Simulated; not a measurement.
Worked example: relaxation of the atoms of MgBr2 (P3m1, 3 atoms in the cell).

Level of theory: LDA (PW92), default PAW files made with PBE (plane waves).

The change in words: one atom moved by 0.15 angstrom; relax: default → atoms; relax.f_tol: default → 0.01 eV/Å. Reference geometry:
```xyz
3
Lattice="3.8382 0.0000 0.0000 -1.9191 3.3240 0.0000 0.0000 0.0000 6.3699" Properties=species:S:1:pos:R:3 pbc="T T T"
Mg     0.0000     0.0000     0.0000
Br     0.0000     2.2160     1.4872
Br     1.9191     1.1080     4.8827
```

Reference input (self-consistent single point, DFT, LDA (PW92), plane waves, default PAW files made with PBE): basis.ecutwfc = 30.9 Ry; kpoints.mp_grid.grid = 8 8 4; hamiltonian.xc = lda; hamiltonian.pseudopotentials = {kind: paw} (the program's default PAW files); scf.occupations.method = fixed. This run's input differs from it in these lines:

```diff
@@ -7,3 +7,3 @@
   atoms:
-    - { symbol: Mg, position: [0.00000000, 0.00000000, 0.00000000] }
+    - { symbol: Mg, position: [0.00000000, 0.00000000, 0.02354800] }
     - { symbol: Br, position: [0.33333300, 0.66666700, 0.23348000] }
@@ -19,2 +19,4 @@
   occupations: { method: fixed }
+relax:
+  f_tol: 0.01
 output:
```

Output (repeated stretches shortened):

```
   [... SCF lines of the steps left out ...]
relax step   1: F+E_penalty+E_count = -7293.74687853 eV  Δ(F+E_penalty+E_count) = +0.000e0 eV  max|allowed force component| = 1.007e0 eV/Å  Δτ_max = 0.0000 Å  (6 SCF iters, dr2 threshold 2.50e-6 eV, accepted)
relax step   2: F+E_penalty+E_count = -7293.82208538 eV  Δ(F+E_penalty+E_count) = -7.521e-2 eV  max|allowed force component| = 1.173e-1 eV/Å  Δτ_max = 0.0983 Å  (5 SCF iters, dr2 threshold 6.33e-5 eV, accepted)
relax step   3: F+E_penalty+E_count = -7293.82324400 eV  Δ(F+E_penalty+E_count) = -1.159e-3 eV  max|allowed force component| = 8.095e-2 eV/Å  Δτ_max = 0.0317 Å  (4 SCF iters, dr2 threshold 8.61e-7 eV, accepted)
relax step   4: F+E_penalty+E_count = -7293.82405990 eV  Δ(F+E_penalty+E_count) = -8.159e-4 eV  max|allowed force component| = 3.114e-3 eV/Å  Δτ_max = 0.0130 Å  (4 SCF iters, dr2 threshold 4.10e-7 eV, accepted)
relax step   5: F+E_penalty+E_count = -7293.82405990 eV  Δ(F+E_penalty+E_count) = -5.496e-9 eV  max|allowed force component| = 3.117e-3 eV/Å  Δτ_max = 0.0000 Å  (2 SCF iters, accepted)
the relaxation is at rest under the 6 symmetry operations that the run kept from its start: a minimum is not shown …
Stability not checked: this state was not tested for a lower state beside it, because too few of the mixer's solves of this state at the end of the SCF gave a …
Free energy (F): -7293.824060 eV
Internal energy: -7293.824060 eV  (E = F + TS)
E sigma→0 (E₀):  -7293.824060 eV
Fermi energy:    2.246676 eV
--- Forces (eV/Å), atoms counted from 1 ---
  atom   1  Mg     0.00000000    -0.00000000    -0.00317388
  atom   2  Br    -0.00000000     0.00000000     0.00205626
   [... lines left out ...]
  F+E_penalty+E_count = -7293.82405990 eV   max|allowed force component| = 3.117e-3 eV/Å
  atoms:
    - { symbol: Mg, position: [-5.549576200309778e-19, -1.1099152400619571e-18, 0.007897659272552386] }
    - { symbol: Br, position: [0.3333333333333333, 0.6666666666666666, 0.23898744874412015] }
    - { symbol: Br, position: [0.6666666666666666, 0.33333333333333337, 0.7766628919833274] }
```

The run converged.  The full log also holds: “iter 5 did not close the SCF: its close was put off for the readings that it lacked (scf_convergence_deferred on its scf_iter line)”.

Summary of the result:
| Item | Value |
|---|---|
| Free energy E − TS (on the zero of these files) | -7293.8241 eV |
| Top of the valence band (on the code's own zero) | 2.25 eV |
| Gap on the k-point mesh | 4.09 eV |
| Pressure | -1.31 GPa |
| Largest force (vector length) | 0.003 eV/Å |
| Relaxation steps | 5 |

The starting cell comes from a database of computed structures (which also holds hypothetical and non-ambient phases and stackings), without a prior relaxation at this level. Its lattice was rescaled by up to half a per cent. For this run, on top of that: one atom moved by 0.15 angstrom. The relaxation keeps the symmetry of its start, so its end need not be a minimum. The program's pressure includes its estimate of the finite-basis (Pulay) stress.

Keys are those of the program.
